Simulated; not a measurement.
## ZrS2 under a change: uniaxial strain ε_xx = +0.50 %

Take ZrS$_{2}$ in the CdI2 type structure (space group P-3m1, No. 164; a = 3.578 Å, c = 5.540 Å; layered, stacked along the Cartesian z axis) as the base. Axes: x lies along a and z along c of the hexagonal cell.

One thing is altered: the cell is stretched by 0.50 % along x with no lateral relaxation; the atoms relax in the strained cell.

Method: PBEsol-D3(BJ)/PAW, no spin-orbit coupling. k-mesh 11×11×6 (Γ-centred); smearing 0.05 eV (Fermi–Dirac).

```csv
quantity,base,changed,shift
volume per atom,20.48 Å³,20.58 Å³,+0.10 Å³
space group,P-3m1 (No. 164),C2/m (No. 12),–
shortest interatomic distance,253.4 pm,253.3 pm,-0.1 pm
energy relative to the base (free energy F),0 meV/atom,+0.2 meV/atom,+0.2 meV/atom
band gap,0.29 eV,0.31 eV,+0.02 eV
gap character,–,"indirect, Γ → L₂",–
smallest direct gap,1.22 eV,1.19 eV,-0.03 eV
hole mass,"0.17 mₑ along c, 2.1 mₑ across (at Γ)","2.2 mₑ along x, 2.3 mₑ along y, 0.18 mₑ along z (at Γ)",–
"valence-band top at Γ (three highest levels, from the VBM)","0.00, -0.35, -0.35 eV","0.00, -0.35, -0.38 eV",–
"stress (xx, yy, zz, yz, xz, xy; compression positive)",–,"(-0.72, -0.13, -0.05, 0.04, 0.00, 0.00) GPa",–
```

Cost of the whole job for the changed cell (relaxation, final SCF and bands): very roughly 28 core-seconds.

Masses are band curvatures over ±0.01 Å⁻¹ around the edge. Whether these cells are dynamically stable was not tested. The zero or small gap of ZrS2 can change with the level of theory. k-point labels follow each cell's own Brillouin zone.
